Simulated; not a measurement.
Functionals compared on OH on monolayer 1H MoS2, one in a 3x3 cell, started at the site 'top S', in the program (plane waves, PAW). The structure was relaxed with PBE; the other rows are single points on it, each with its references at the same level. Cutoff 420 eV (500 eV for r2SCAN). The points keep PBE's geometry, so the relaxation of a polaron and the settling of charge on one site are left out.

Host crystal: monolayer 1H MoS2, with a band gap (PBE, scalar-relativistic without spin-orbit coupling).

Model: 29-atom slab, 2x2x1 mesh, Fermi-Dirac 0.01 eV, dipole correction, 1 atoms held, the rest relaxed; no symmetry held; spin-polarised, ending with about 1.0 μB a cell; orders that need a larger cell were not tried, no spin-orbit, no U, no dispersion correction. At the end it is bonded to S. In PBE it is, or lies within 0.03 eV of, the lowest of the starts that converged. These notes are the PBE run's. RPBE: The program's check for a lower electronic state was not made. r2SCAN: The program's check for a lower electronic state was not made. Adsorption energies are against H2O(g) − ½ H2(g). A negative adsorption energy means that the adsorbate is more stable on the surface than in its reference.

| functional | adsorption energy (eV) | magnetic moment of the cell (μB) | rough cost of the single point |
|---|---|---|---|
| PBE | 2.48 | 1.00 | – |
| RPBE | 2.59 | 1.00 | very roughly 4 core-minutes |
| r2SCAN | [?] | 1.00 | about 9 core-minutes (a rough figure) |

**Question.** Complete the blanks.

**Answer.** 
- r2SCAN, adsorption energy (eV): 2.53

The program is a first-principles code.
